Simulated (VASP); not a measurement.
## TiN: stress against strain

TiN (rock salt, Fm-3m, 9.105 Å³/atom and stress up to 0.08 GPa in the relaxed cell, cube axes along x, y and z) under a strain ε along a cube axis (axis z), the other axes held. LDA in VASP (plane waves, PAW), 600 eV, 18×18×18 Γ-centred mesh, Methfessel-Paxton smearing 0.10 eV; ions are relaxed, or left where forces stay under 0.02 eV/Å, within the symmetry of each cell. Stress is positive for a compressed cell.

Here s stands for strain and y for stress zz.

```csv
strain (%),stress zz (GPa)
-1.50,11.32
-1.00,7.30
-0.50,3.51
0.00,-0.08
0.50,-3.45
1.00,-6.59
1.50,-9.50
3.00,?
```

### Question
Using a straight line, estimate the missing y at s = 3.00 from the other rows, showing the fit.

### Answer
Means: s 0, y 0.359. About the means, the sum of products is -48.600 and the sum of squares of s is 7.0000; the slope is their ratio. Least squares gives y = 0.359 - 6.9429·s. Residuals (row less fit): 0.547, -0.002, -0.320, -0.439, -0.338, -0.006, 0.555; standard error 0.451 (degrees of freedom: 5). The slope gives the elastic constant C11 = about 690 GPa. At the withheld row, y = 0.359 - 6.9429 × 3.0 = -20.470 GPa. The calculation gives -17.27 GPa, 3.200 GPa above the prediction (11.2 % of the range of y in the table). The row lies outside the fitted rows, so this is an extrapolation. From the scatter of the fitted rows alone, a prediction at this place has a standard error of 0.703 GPa, so the miss is 4.6 times that.

A polynomial of degree 2 through the 12 other runs of the series gives -17.05 there, so most of the miss is curvature that the fit leaves out. In a metal these values are sensitive to mesh and smearing; energies are taken to zero smearing, stresses follow the free energy. The runs aren't spin-polarised. For TiN: the electron count is odd and the run is not spin-polarised, which forces a metal. Rows are the converged runs of the series near zero and its far end, less any whose ions stayed unrelaxed beside relaxed ones; series whose fitted rows scatter by over a few per cent of the range, as at a crossing or softening among them, aren't shown in this form. Most that stay on the fit to the last digits aren't either.
